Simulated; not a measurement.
A structure of rock-salt TiC (1 1 1) on zinc-blende BN (1 1 1) (film strained to the substrate, started from cuts of the bulks and a machine-learned relaxation; slabs B28N28 and C12Ti12, which can lie off the formulas) off equilibrium:

```yaml
crystal:
  lattice:
    - [5.12625, 0.00003, 0.03655]
    - [2.56314, 4.43950, -0.00171]
    - [-0.98254, 1.54329, 25.23186]
  atoms:
    - { symbol: B, position: [0.82768, 0.30738, 0.08852] }
    - { symbol: B, position: [0.35889, 0.30971, 0.08899] }
    - { symbol: B, position: [0.85134, 0.78292, 0.08208] }
    - { symbol: B, position: [0.32165, 0.84428, 0.08272] }
    - { symbol: B, position: [0.53891, 0.94536, 0.16864] }
    - { symbol: B, position: [0.03317, 0.94489, 0.16870] }
    - { symbol: B, position: [0.53237, 0.45485, 0.17046] }
    - { symbol: B, position: [0.03763, 0.44335, 0.16901] }
    - { symbol: B, position: [0.22720, 0.58736, 0.25230] }
    - { symbol: B, position: [0.72968, 0.58763, 0.25221] }
    - { symbol: B, position: [0.22899, 0.08591, 0.25179] }
    - { symbol: B, position: [0.72817, 0.08742, 0.25198] }
    - { symbol: B, position: [0.92144, 0.22714, 0.33468] }
    - { symbol: B, position: [0.42136, 0.22660, 0.33497] }
    - { symbol: B, position: [0.92133, 0.72746, 0.33503] }
    - { symbol: B, position: [0.42173, 0.72712, 0.33498] }
    - { symbol: B, position: [0.61539, 0.86633, 0.41835] }
    - { symbol: B, position: [0.11439, 0.86883, 0.41738] }
    - { symbol: B, position: [0.61462, 0.36674, 0.41780] }
    - { symbol: B, position: [0.11341, 0.36637, 0.41761] }
    - { symbol: B, position: [0.30378, 0.51258, 0.49850] }
    - { symbol: B, position: [0.80591, 0.50258, 0.50159] }
    - { symbol: B, position: [0.31114, 0.00465, 0.50120] }
    - { symbol: B, position: [0.81359, 0.00820, 0.50178] }
    - { symbol: B, position: [0.06762, 0.12534, 0.59082] }
    - { symbol: B, position: [0.47785, 0.24619, 0.57546] }
    - { symbol: B, position: [0.96822, 0.64248, 0.58343] }
    - { symbol: B, position: [0.48081, 0.57198, 0.58166] }
    - { symbol: N, position: [0.85896, 0.72756, 0.02095] }
    - { symbol: N, position: [0.25465, 0.94422, 0.02152] }
    - { symbol: N, position: [0.70525, 0.32158, 0.03054] }
    - { symbol: N, position: [0.44765, 0.32757, 0.03128] }
    - { symbol: N, position: [0.50946, 0.48379, 0.11031] }
    - { symbol: N, position: [0.02219, 0.45490, 0.10598] }
    - { symbol: N, position: [0.52183, 0.96675, 0.10594] }
    - { symbol: N, position: [0.00806, 0.96567, 0.10618] }
    - { symbol: N, position: [0.20994, 0.10421, 0.18942] }
    - { symbol: N, position: [0.70775, 0.10864, 0.18997] }
    - { symbol: N, position: [0.20640, 0.60740, 0.19049] }
    - { symbol: N, position: [0.71124, 0.60782, 0.19043] }
    - { symbol: N, position: [0.90147, 0.74775, 0.27321] }
    - { symbol: N, position: [0.40219, 0.74673, 0.27294] }
    - { symbol: N, position: [0.90198, 0.24708, 0.27272] }
    - { symbol: N, position: [0.40147, 0.24665, 0.27289] }
    - { symbol: N, position: [0.59485, 0.38660, 0.35578] }
    - { symbol: N, position: [0.09410, 0.38686, 0.35569] }
    - { symbol: N, position: [0.59543, 0.88671, 0.35613] }
    - { symbol: N, position: [0.09453, 0.88800, 0.35561] }
    - { symbol: N, position: [0.28847, 0.02686, 0.43870] }
    - { symbol: N, position: [0.79099, 0.02664, 0.43921] }
    - { symbol: N, position: [0.28359, 0.52988, 0.43764] }
    - { symbol: N, position: [0.78778, 0.52469, 0.43909] }
    - { symbol: N, position: [0.97125, 0.66510, 0.52247] }
    - { symbol: N, position: [0.47506, 0.66713, 0.52088] }
    - { symbol: N, position: [0.99412, 0.16216, 0.52433] }
    - { symbol: N, position: [0.48241, 0.17256, 0.51895] }
    - { symbol: C, position: [0.39473, 0.11406, 0.61866] }
    - { symbol: C, position: [0.80717, 0.46709, 0.61167] }
    - { symbol: C, position: [0.13213, 0.78796, 0.61204] }
    - { symbol: C, position: [0.47177, 0.42288, 0.71915] }
    - { symbol: C, position: [0.80070, 0.76437, 0.71895] }
    - { symbol: C, position: [0.13153, 0.09324, 0.71935] }
    - { symbol: C, position: [0.50059, 0.72816, 0.82069] }
    - { symbol: C, position: [0.83408, 0.06085, 0.82069] }
    - { symbol: C, position: [0.16688, 0.39423, 0.82062] }
    - { symbol: C, position: [0.52979, 0.03313, 0.92207] }
    - { symbol: C, position: [0.86346, 0.36275, 0.92115] }
    - { symbol: C, position: [0.20211, 0.68967, 0.92222] }
    - { symbol: Ti, position: [0.45132, 0.77365, 0.67084] }
    - { symbol: Ti, position: [0.78008, 0.11178, 0.66895] }
    - { symbol: Ti, position: [0.11724, 0.44485, 0.67403] }
    - { symbol: Ti, position: [0.48366, 0.07730, 0.77103] }
    - { symbol: Ti, position: [0.81870, 0.40935, 0.77074] }
    - { symbol: Ti, position: [0.15177, 0.74407, 0.77084] }
    - { symbol: Ti, position: [0.51597, 0.37824, 0.87093] }
    - { symbol: Ti, position: [0.84887, 0.71236, 0.87013] }
    - { symbol: Ti, position: [0.18266, 0.04445, 0.87016] }
    - { symbol: Ti, position: [0.55188, 0.69181, 0.97233] }
    - { symbol: Ti, position: [0.89620, 0.00178, 0.97095] }
    - { symbol: Ti, position: [0.19939, 0.34567, 0.96898] }
```

Calculation: PBE (plane waves to 420 eV, PAW). No spin–orbit coupling; the runs are not spin-polarised. Its k-point mesh 6×6×1, Fermi–Dirac width 0.05 eV.

**Question.** What forces act on the atoms (eV/Å, in the order given), and what is the pressure?

**Answer.** 
```csv
atom,Fx,Fy,Fz
B1,-0.009,0.013,0.040
B2,-0.027,0.045,0.008
B3,-0.003,-0.003,0.030
B4,-0.012,0.010,-0.017
B5,0.002,0.009,0.047
B6,-0.004,0.005,0.026
B7,-0.004,-0.003,-0.013
B8,-0.007,0.006,0.032
B9,-0.003,0.003,0.008
B10,-0.002,0.005,0.011
B11,-0.001,0.003,0.015
B12,-0.003,-0.003,0.007
B13,-0.003,0.003,0.022
B14,-0.004,0.000,0.024
B15,-0.005,0.001,0.024
B16,0.001,0.004,0.020
B17,0.005,-0.001,0.017
B18,-0.008,0.012,0.020
B19,0.008,-0.004,0.018
B20,-0.017,-0.004,0.012
B21,0.035,-0.043,0.017
B22,-0.012,0.001,0.038
B23,0.029,0.028,0.054
B24,-0.015,0.037,0.068
B25,-0.023,-0.004,-0.005
B26,0.003,-0.002,-0.050
B27,0.048,0.044,-0.044
B28,0.065,-0.062,-0.118
N29,0.047,-0.033,0.014
N30,0.036,0.010,0.013
N31,-0.220,-0.016,-0.071
N32,0.243,-0.017,0.094
N33,-0.009,-0.049,0.023
N34,0.032,0.017,-0.033
N35,-0.003,-0.004,-0.047
N36,0.007,-0.003,-0.004
N37,0.002,-0.012,-0.027
N38,0.001,0.002,-0.011
N39,0.000,0.002,-0.009
N40,0.008,0.001,-0.010
N41,0.003,0.000,-0.007
N42,0.000,-0.001,-0.014
N43,0.003,-0.004,-0.013
N44,0.002,-0.003,-0.014
N45,0.002,-0.002,-0.023
N46,0.009,0.000,-0.021
N47,0.000,-0.001,-0.024
N48,0.004,-0.006,-0.024
N49,0.003,-0.002,-0.027
N50,0.002,-0.010,-0.019
N51,-0.002,0.007,0.008
N52,0.004,-0.005,-0.018
N53,-0.034,0.008,-0.025
N54,-0.008,-0.002,-0.017
N55,-0.032,-0.025,-0.056
N56,-0.017,-0.042,-0.089
C57,0.020,-0.033,0.077
C58,-0.061,0.009,-0.006
C59,-0.048,0.051,0.061
C60,0.005,-0.047,0.029
C61,0.034,0.017,0.023
C62,-0.028,0.006,-0.001
C63,-0.003,-0.010,0.000
C64,-0.002,-0.005,-0.004
C65,-0.007,0.001,0.018
C66,-0.001,-0.015,0.076
C67,-0.057,-0.007,0.064
C68,-0.024,0.008,0.067
Ti69,0.056,0.052,-0.022
Ti70,-0.020,-0.021,0.031
Ti71,0.013,0.015,0.073
Ti72,0.002,0.005,-0.030
Ti73,-0.003,0.020,-0.027
Ti74,-0.003,-0.002,-0.035
Ti75,0.000,-0.005,-0.054
Ti76,0.001,0.001,-0.021
Ti77,-0.001,0.012,-0.012
Ti78,0.008,-0.047,-0.030
Ti79,0.004,0.095,-0.024
Ti80,-0.002,-0.011,-0.119
```

Pressure: 6.76 GPa.
